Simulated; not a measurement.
Start from GaN in the zinc blende structure (space group F-43m, No. 216; a = 4.5485 Å). Axes: x, y, z lie along the cube axes.

All numbers come from PBE (plane waves to 420 eV, PAW, no spin-orbit coupling).

Base values:

```
Property                         Value
-----------------------------  -------
Shortest interatomic distance  1.970 Å
```

One thing is altered: biaxial strain +1.50 %, plane normal [001], relaxed out of plane (Cartesian); in-plane vectors clamped, the third vector and the atoms free.

What happens to the shortest interatomic distance and energy relative to the base?

The shortest interatomic distance increases by 0.0095 Å (1.970 Å → 1.979 Å); the energy increases by 4.0 meV/atom.

No phonon test of stability was made. This is not the structure that GaN has at room temperature and ambient pressure.

The program is a quantum-chemistry and plane-wave code.
